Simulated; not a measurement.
Antifluorite K₂O, treated with PBE-D4 (PAW).

Run with plane-wave cutoff 520 eV, 10×10×10 k mesh, Fermi–Dirac smearing 0.01 eV, scalar-relativistic PAW data made under PBE.

Computed at the level's own relaxed cell.

```yaml
crystal:
  lattice:
    - [0.00000, 3.21575, 3.21575]
    - [3.21575, 0.00000, 3.21575]
    - [3.21575, 3.21575, 0.00000]
  atoms:
    - { symbol: K, position: [0.25000, 0.25000, 0.25000] }
    - { symbol: K, position: [0.75000, 0.75000, 0.75000] }
    - { symbol: O, position: [0.00000, 0.00000, 0.00000] }
```

Task: List the 11 lowest band energies at Γ above −25 eV (eV, relative to the valence band maximum), grouping those that round alike.

Result: At Γ: -14.35, -13.35 (×3), -12.69 (×3), -0.47 (×3), 1.79.

The program is a code for electronic structure.
